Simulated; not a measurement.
## rutile SnO2 (P4_2/mnm) under biaxial stress normal to c

Cell and atoms are relaxed with PBEsol to each stress (compression positive); bands and masses by PBE, rigid bands (plane waves, PAW, scalar-relativistic). Strains are changes of length against the unloaded cell.

```
SnO2
1.0
    4.76912     0.00000     0.00000
    0.00000     4.76912     0.00000
    0.00000     0.00000     3.21204
Sn O
2 4
Direct
  0.00000   0.00000   0.00000
  0.50000   0.50000   0.50000
  0.30627   0.30627   0.00000
  0.69373   0.69373   0.00000
  0.80627   0.19373   0.50000
  0.19373   0.80627   0.50000
```

| stress (GPa) | strain c (%) | strain basal x (%) | gap (eV) | mₑ* c | mₑ* basal x | mₕ* c | mₕ* basal x |
|---|---|---|---|---|---|---|---|
| -6.00 | -1.47 | 2.27 | 0.836 | 0.177 | 0.21 | 2.3 | 1.44 |
| -4.00 | -0.98 | 1.46 | 0.895 | 0.178 | 0.21 | 2.2 | 1.44 |
| -2.00 | -0.49 | 0.71 | 0.956 | 0.179 | 0.20 | 2.1 | 1.44 |
| 0 | 0 | 0 | 1.017 | 0.181 | 0.20 | 2.0 | 1.45 |
| 2.00 | 0.49 | -0.67 | 1.078 | 0.182 | 0.20 | 1.94 | 1.45 |
| 4.00 | 0.99 | -1.32 | 1.139 | 0.184 | 0.20 | 1.88 | 1.46 |
| 6.00 | 1.50 | -1.95 | 1.198 | 0.186 | 0.21 | 1.82 | 1.46 |

c is the normal of the loaded plane; basal y strains as basal x. Masses are conductivity masses at 300 K in electron masses.

Problem. From the two loads next to zero, find the biaxial modulus and the ratio of out-of-plane to in-plane strain.

Solution. Between -2.00 and 2.00 GPa the strain along basal x changes by -1.38 % and that along c by 0.98 %. The modulus is 4.00/0.0138 = 290 GPa and the ratio of the strains minus 0.71 (PBEsol, atoms relaxed).

Problem. Is the response still linear at the largest tension?

Solution. The modulus predicts 2.07 % at -6.00 GPa; the table has 2.27 %, so the crystal is softer there.

Problem. How fast does the gap move on either side of zero load?

Solution. Under tension, (0.956 − 1.017) eV over -2.00 GPa = 30 meV/GPa, or about -8.6 eV per unit strain; under compression, (1.078 − 1.017) eV over 2.00 GPa = 30 meV/GPa, or about -9.1 eV per unit strain. The gap moves by the same amount either way, so the two slopes per GPa agree.

Masses are those of dilute carriers in rigid bands with one relaxation time, without polarons. Third decimals of gaps are kept for the arithmetic. Spin-orbit coupling is left out. Every relaxation keeps the rutile phase (space group P4_2/mnm under this load), so a transition, a distortion that breaks the symmetry or fracture can't show.
